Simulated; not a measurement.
One-dimensional NaCl body, 24 atoms a cell

Levels: PBE (plane waves to 420 eV, PAW); r2SCAN (plane waves to 500 eV, PAW); HSE06. Unmarked values and the geometry are of the first. Mesh 1×1×2. No spin polarisation. Periodic along z alone, with about 11 Å of vacuum beside it. A hypothetical model. Only distortions within the start's symmetry and period were free. The cell holds three identical repeats of an 8-atom unit along the axis. HSE06 ran on a 1×1×2 mesh and at PBE's edge points. Buckling under compression is shut out by symmetry and the short period.

cell length along the axis (24 atoms, three repeats): 16.040 Å
largest distance between nuclei across the axis: 4.17 Å
PBE gap: 5.16 eV, direct at Γ of this tripled cell, onto which other points of the 8-atom unit's zone fold
electron mass along the axis (PBE): 0.59 mₑ
hole mass along the axis (PBE): 2.8 mₑ
valence and conduction edges under the vacuum level (PBE): 6.79 and 1.63 eV
r2SCAN gap at this geometry: 6.05 eV
HSE06 gap at this geometry: 6.40 eV
axial stiffness dF/dε: 27 nN

```
CELL_PARAMETERS angstrom
     14.00000     0.00000     0.00000
      0.00000    14.00000     0.00000
      0.00000     0.00000    16.03987
ATOMIC_POSITIONS crystal
  Na 0.40796 0.40796 0.00000
  Cl 0.39465 0.39465 0.16667
  Na 0.40796 0.40796 0.33333
  Cl 0.39465 0.39465 0.50000
  Na 0.40796 0.40796 0.66667
  Cl 0.39465 0.39465 0.83333
  Cl 0.39465 0.60535 0.00000
  Na 0.40796 0.59204 0.16667
  Cl 0.39465 0.60535 0.33333
  Na 0.40796 0.59204 0.50000
  Cl 0.39465 0.60535 0.66667
  Na 0.40796 0.59204 0.83333
  Cl 0.60535 0.39465 0.00000
  Na 0.59204 0.40796 0.16667
  Cl 0.60535 0.39465 0.33333
  Na 0.59204 0.40796 0.50000
  Cl 0.60535 0.39465 0.66667
  Na 0.59204 0.40796 0.83333
  Na 0.59204 0.59204 0.00000
  Cl 0.60535 0.60535 0.16667
  Na 0.59204 0.59204 0.33333
  Cl 0.60535 0.60535 0.50000
  Na 0.59204 0.59204 0.66667
  Cl 0.60535 0.60535 0.83333
```
